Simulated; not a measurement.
The reference is MgSe in the rock salt structure (space group Fm-3m, No. 225; a = 5.3913 Å). Axes: x, y, z lie along the cube axes.

Computed with an electronic-structure code, LDA, PAW, cutoff 420 eV, no SOC.

Before the change:

* **Valence-band top at Γ**: 0.00, 0.00, 0.00 eV
* **Band gap**: 1.72 eV

Now apply this change: uniaxial strain ε_zz = −1.50 %, all other strain components held at zero; the atoms relax in the strained cell.

**Question.** What happens to the stress, valence-band top at Γ and band gap?

**Answer.** The stress (xx, yy, zz, yz, xz, xy; compression positive) amounts to (0.56, 0.56, 2.22, 0.00, 0.00, 0.00) GPa; the valence-band top at Γ (three highest levels, from the VBM) goes from 0.00, 0.00, 0.00 eV to 0.00, 0.00, -0.08 eV; the band gap decreases by 0.05 eV, from 1.72 eV to 1.67 eV.

No phonon test of stability was made.
